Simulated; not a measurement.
The reference is TlCl in the CsCl type structure (space group Pm-3m, No. 221).

```
CELL_PARAMETERS angstrom
      3.76921     0.00000     0.00000
      0.00000     3.76921     0.00000
      0.00000     0.00000     3.76921
ATOMIC_POSITIONS crystal
  Tl 0.00000 0.00000 0.00000
  Cl 0.50000 0.50000 0.50000
```

Cartesian axes are those of the cell as printed.

Computed with DFT with PBEsol, PAW potentials and a 420 eV plane-wave cutoff, spin-orbit coupling left out.

Modification: uniaxial strain ε_zz = −2.00 %, all other strain components held at zero, atoms relaxed at fixed cell.

Task: Predict the stress tensor and what it implies for the stiffness.

Result: Stress of the strained cell less that of the base (GPa, compression positive):
```
   0.45    0.00    0.00
   0.00    0.45    0.00
   0.00    0.00    1.00
```

Then −Δσ_ii/ε with ε = -0.0200 gives secant stiffness values (nonlinear terms included at this strain): C33 ≈ 50 GPa, C13 ≈ 23 GPa and C23 ≈ 23 GPa.

No phonon test of stability was made.
